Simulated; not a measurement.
Here is the system:

```
CELL_PARAMETERS angstrom
      0.03132     2.18988     2.18988
      2.18988     0.03132     2.18988
      2.22119     2.22119     0.00000
ATOMIC_POSITIONS crystal
  Si 0.00133 0.00133 0.99867
  C  0.24867 0.24867 0.25133
```

No spin polarisation.

All numbers come from plane-wave PAW DFT at the PBE level (unnamed code 420 eV), no spin-orbit coupling. k-mesh 13×13×13 (Γ-centred); smearing 0.05 eV (Fermi–Dirac).

**Question.** Predict the valence-band top at Γ (three highest levels, from the VBM).

**Answer.** 0.00, -0.15, -0.27 eV.

**Question.** What is the computed band gap?

**Answer.** 1.19 eV.

**Question.** Predict the pressure (mean of the normal stresses, compression positive).

**Answer.** 0.11 GPa.

The cells carry an imposed strain or load. No phonon test of stability was made. The cell was made from SiC in the zinc blende structure (space group F-43m, No. 216) by this change: tensor shear ε_xy = +1.43 %.
